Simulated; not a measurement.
Ta2O5: Ta → V

Consider Ta$_{2}$O$_{5}$ (space group Pmmm, No. 47; a = 3.670 Å, b = 3.859 Å, c = 6.433 Å; a cell from a computed database, its experimental status unchecked).

Now apply this change: V takes the place of Ta on all its sites; the structure is relaxed again.

Calculations: PBEsol/PAW, no spin-orbit coupling. Settings: 14×13×8 k-points, 0.05 eV Fermi–Dirac smearing, for the changed cell.

- Density = 3.99 g/cm³ (base 8.05 g/cm³)
- Space group = Pmmm (No. 47) (base Pmmm (No. 47))
- Shortest interatomic distance = 1.709 Å (base 1.835 Å)
- Band gap = zero (base 0.32 eV)
- Magnetic state = weakly magnetic (sensitive to the mesh) (base not spin-polarised)

Final structure:

```yaml
crystal:
  lattice:
    - [3.41782, 0.00000, 0.00000]
    - [0.00000, 3.60557, 0.00000]
    - [0.00000, 0.00000, 6.14974]
  atoms:
    - { symbol: V, position: [0.50000, 0.00000, 0.50000] }
    - { symbol: V, position: [0.00000, 0.00000, 0.00000] }
    - { symbol: O, position: [0.50000, 0.50000, 0.50000] }
    - { symbol: O, position: [0.00000, 0.00000, 0.68378] }
    - { symbol: O, position: [0.00000, 0.00000, 0.31622] }
    - { symbol: O, position: [0.00000, 0.50000, 0.00000] }
    - { symbol: O, position: [0.50000, 0.00000, 0.00000] }
```

Cost of the whole job for the changed cell (relaxation, final SCF and bands): roughly 12 core-minutes.

The V$_{2}$O$_{5}$ cell is hypothetical: real V$_{2}$O$_{5}$ has a layered structure and is a non-magnetic semiconductor, so the zero gap and weak moment describe this cell only. Other magnetic orders of this cell were not ruled out. The small gap of the base likewise belongs to this simple Pmmm cell: real Ta$_{2}$O$_{5}$ is a wide-gap insulator. With Ta present, leaving out spin-orbit coupling can change the band edges. No phonon test of stability was made. Starting moments died away, wholly or in part, for Ta → V; another magnetic solution may exist. No Hubbard U is applied, and correlation can decide whether such a compound is a metal.
